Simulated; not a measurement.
Take FeO in the rock salt structure (space group Fm-3m, No. 225; a = 4.246 Å; ferromagnetic; relaxed with 0.1 eV smearing) as the base. Axes: x, y, z lie along the cube axes.

The values are results of PBEsol (plane waves to 420 eV, PAW, spin-orbit coupling left out), not measurements.

Now apply this change: uniaxial strain ε_zz = −5.93 %, all other strain components held at zero, atoms relaxed at fixed cell.

Question: Predict the stress tensor and what it implies for the stiffness.

Answer: Stress of the strained cell less that of the base (GPa, compression positive):
```
    9.7     0.0     0.0
    0.0     9.7     0.0
    0.0     0.0    21.1
```

Then −Δσ_ii/ε with ε = -0.0593 gives secant stiffness values (nonlinear terms included at this strain): C33 ≈ 356 GPa, C13 ≈ 164 GPa and C23 ≈ 164 GPa.

As a check, the harmonic strain energy −½ V₀ Δσ:ε is 37 meV/atom; the computed energy rise is 35 meV/atom.

No phonon test of stability was made. No Hubbard U is applied and the magnetic state is the run's own (FeO ferromagnetic); other magnetic orders, which need larger cells, were not tried and can change the gap. In its common phase, real FeO is an antiferromagnetic insulator at low temperature.

The program is an electronic-structure code.
